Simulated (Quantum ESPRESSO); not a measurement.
# Habitual settings against a tight run: KI (Fm-3m, 2 atoms in the cell)

Self-consistent single point.

```yaml
crystal:
  lattice:
    - [-3.54243, 0.00000, 3.54243]
    - [0.00000, 3.54243, 3.54243]
    - [-3.54243, 3.54243, 0.00000]
  atoms:
    - { symbol: K, position: [0.00000, 0.00000, 0.00000] }
    - { symbol: I, position: [0.50000, 0.50000, 0.50000] }
```

Method: PBEsol, GBRV 1.5 ultrasoft (PBESOL) pseudopotentials (plane waves; Quantum ESPRESSO).

Base settings: ecutwfc = 40 Ry; ecutrho = 200 Ry; occupations = fixed; potentials = {K: k_pbesol_v1.4.uspp.F.UPF, I: i_pbesol_v1.uspp.F.UPF}; K_POINTS = automatic 6 6 6 0 0 0; nbnd = 14; conv_thr = 1e-10 Ry.

Tight run (finer mesh or higher cutoff; not a proven limit): ecutwfc: 40 Ry → 56 Ry; ecutrho: 200 Ry → 280 Ry; conv_thr: 1e-10 Ry → 7.3e-11 Ry; K_POINTS: automatic 6 6 6 0 0 0 → automatic 9 9 9 0 0 0. It gave top of the valence band (on the code's own zero) 1.20 eV; gap on the k-point mesh 3.80 eV; pressure -0.39 GPa.

Quick runs, as changes from the base:
- A: the base itself
- B: ecutwfc: 40 Ry → 20 Ry; ecutrho: 200 Ry → 100 Ry; occupations: fixed → smearing; nbnd: 14 → default; conv_thr: 1e-10 Ry → 7.3e-05 Ry; pseudopotentials: {K: k_pbesol_v1.4.uspp.F.UPF, I: i_pbesol_v1.uspp.F.UPF} → {K: k_lda_v1.4.uspp.F.UPF, I: i_lda_v1.uspp.F.UPF}; K_POINTS: automatic 6 6 6 0 0 0 → automatic 8 8 8 1 1 1; smearing: default → gaussian; and 1 further keys [LDA (PZ)]
- C: ecutwfc: 40 Ry → 20 Ry; ecutrho: 200 Ry → 100 Ry; K_POINTS: automatic 6 6 6 0 0 0 → automatic 4 4 4 0 0 0
- D: occupations: fixed → smearing; nbnd: 14 → default; conv_thr: 1e-10 Ry → 7.3e-05 Ry; K_POINTS: automatic 6 6 6 0 0 0 → automatic 4 4 4 0 0 0; smearing: default → gaussian; degauss: default → 0.019992 Ry
- E: ecutwfc: 40 Ry → 24 Ry; ecutrho: 200 Ry → 120 Ry; occupations: fixed → smearing; nbnd: 14 → default; pseudopotentials: {K: k_pbesol_v1.4.uspp.F.UPF, I: i_pbesol_v1.uspp.F.UPF} → {K: k_lda_v1.4.uspp.F.UPF, I: i_lda_v1.uspp.F.UPF}; K_POINTS: automatic 6 6 6 0 0 0 → automatic 3 3 3 1 1 1; smearing: default → gaussian; degauss: default → 0.0099958 Ry [LDA (PZ)]
- F: ecutwfc: 40 Ry → 32 Ry; ecutrho: 200 Ry → 160 Ry; occupations: fixed → smearing; nbnd: 14 → default; conv_thr: 1e-10 Ry → 7.3e-06 Ry; smearing: default → marzari-vanderbilt; degauss: default → 0.0147 Ry

Dashes: energy of B, E, another energy zero.

Gaps are read on each run's own mesh, which may miss the band edges.

† marks runs with another functional, U, potentials or spin treatment: their distance from the tight run is not a convergence error alone.

The count of work is k-points × plane waves × bands × iterations; it is no time. 

The starting cell comes from a database of computed structures (which also holds hypothetical and non-ambient phases and stackings), without a prior relaxation at this level. Spin-orbit coupling is off.

| run | energy less tight (meV/atom) | pressure less tight (GPa) | gap on the mesh less tight (eV) | count of work / tight |
|---|---|---|---|---|
| A | 15.5 | -0.42 | -0.001 | 0.28 |
| B† | – | -1.33 | -0.084 | 0.13 |
| C | 270.0 | -0.14 | -0.004 | 0.045 |
| D | 16.2 | -0.69 | 0.014 | 0.048 |
| E† | – | -1.75 | 0.521 | 0.045 |
| F | 97.3 | -1.24 | -0.010 | 0.10 |

Among the runs at the tight run's level, the energy misses run from 15.5 to 270.0 meV/atom.

Left out of this page: 1 run of the series outside the window shown, repeating another row's setting, or not comparable.
